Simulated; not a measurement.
Consider a periodic stack without vacuum, silicon (1 1 1) on zinc-blende BP (1 1 1) (film strained to the substrate, faces as cut): substrate slab B20P20, film Si24, surface cells [[2, -2], [0, 2]] and [[1, -2], [1, 1]], film strained by -4.0 and -4.0 %, faces P/B and Si/Si as cut (like faces can put a slab off its formula). Its start:

```
CELL_PARAMETERS angstrom
      6.43241     0.00000    -0.00606
     -3.21621     5.57063    -0.01706
      0.10735     1.98275    26.73339
ATOMIC_POSITIONS crystal
  B  0.62865 0.23597 0.09825
  B  0.62734 0.74690 0.10207
  B  0.13573 0.23944 0.09740
  B  0.11292 0.74078 0.09426
  B  0.27236 0.54654 0.19981
  B  0.27388 0.04389 0.19820
  B  0.77488 0.54568 0.19778
  B  0.77627 0.04724 0.19823
  B  0.92637 0.84833 0.29542
  B  0.92404 0.34889 0.29614
  B  0.42497 0.85032 0.29560
  B  0.42331 0.35001 0.29463
  B  0.56447 0.15838 0.39192
  B  0.57765 0.64955 0.39147
  B  0.07549 0.14681 0.39222
  B  0.07891 0.64806 0.39318
  B  0.25406 0.42688 0.48838
  B  0.20417 0.92747 0.49130
  B  0.75166 0.47207 0.49098
  B  0.70417 0.96557 0.48333
  P  0.25086 0.33162 0.02565
  P  0.08932 0.75619 0.01324
  P  0.66886 0.18704 0.02309
  P  0.55586 0.78593 0.03147
  P  0.78402 0.56333 0.12094
  P  0.79748 0.07109 0.12432
  P  0.27818 0.56778 0.12472
  P  0.28899 0.05987 0.12090
  P  0.43838 0.87276 0.22256
  P  0.43650 0.37064 0.22159
  P  0.93730 0.87051 0.22201
  P  0.93518 0.37129 0.22277
  P  0.08714 0.17334 0.31981
  P  0.08842 0.67372 0.32046
  P  0.58478 0.17695 0.31958
  P  0.58800 0.67432 0.31927
  P  0.74553 0.48107 0.41999
  P  0.72806 0.98204 0.41432
  P  0.24549 0.46655 0.41884
  P  0.22899 0.96662 0.41978
  Si 0.08908 0.57899 0.51873
  Si 0.85230 0.81071 0.52011
  Si 0.41295 0.25112 0.51830
  Si 0.11124 0.52528 0.60778
  Si 0.78357 0.84960 0.60708
  Si 0.43917 0.19022 0.60731
  Si 0.10845 0.84488 0.64335
  Si 0.76996 0.17450 0.63894
  Si 0.43880 0.51308 0.64150
  Si 0.09258 0.81718 0.73205
  Si 0.75623 0.14831 0.72931
  Si 0.42503 0.48625 0.73066
  Si 0.08504 0.14213 0.76356
  Si 0.75081 0.47019 0.76345
  Si 0.42035 0.80719 0.76548
  Si 0.07104 0.12132 0.85256
  Si 0.73706 0.44896 0.85256
  Si 0.40434 0.78496 0.85567
  Si 0.06091 0.43816 0.88802
  Si 0.73890 0.77384 0.88663
  Si 0.39601 0.11201 0.88760
  Si 0.02155 0.41654 0.97725
  Si 0.77381 0.74752 0.97429
  Si 0.35985 0.11824 0.97619
```

The start was prepared with a machine-learned potential, and the result is one local minimum, with the in-plane cell held and forces under 0.04 eV/Å; the film can end far from its bulk form.

Calculation: PBE (plane waves to 420 eV, PAW). Spin–orbit coupling is left out; PBE gaps are too small against experiment. Its k-point mesh 4×4×1, Fermi–Dirac width 0.05 eV.

**Question.** Predict the relaxed interface.

**Answer.** interface area: 35.8 Å²
period: 26.39 Å
gaps between the outermost planes at the two interfaces: 0.71 and 0.84 Å
B–Si contacts across the interfaces within 1.22 times the sum of covalent radii: 9, mean 2.06 Å
P–Si contacts across the interfaces within 1.22 times the sum of covalent radii: 7, mean 2.24 Å
two interfaces: unlike, so that offsets are their mean
spin-polarised check at this geometry: falls back to no moment
slope of the mean potential energy in the substrate: +7.7 MV/cm × e
